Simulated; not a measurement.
Start from SiC in the zinc blende structure (space group F-43m, No. 216; a = 4.380 Å). Axes: x, y, z lie along the cube axes.

All numbers come from PBE (PAW, no spin-orbit coupling).

The change: tensor shear ε_xy = +0.86 % (engineering shear γ = 0.0172), atoms relaxed at fixed cell.

Problem. Predict the stress tensor and what it implies for the stiffness.

Solution. Stress of the strained cell less that of the base (GPa, compression positive):
```
   0.06   -4.12    0.00
  -4.12    0.06    0.00
   0.00    0.00    0.00
```

Then −Δσ/γ with γ = 2ε = 0.0172 gives relaxed-ion elastic constants: C66 ≈ 239 GPa.

No phonon test of stability was made.
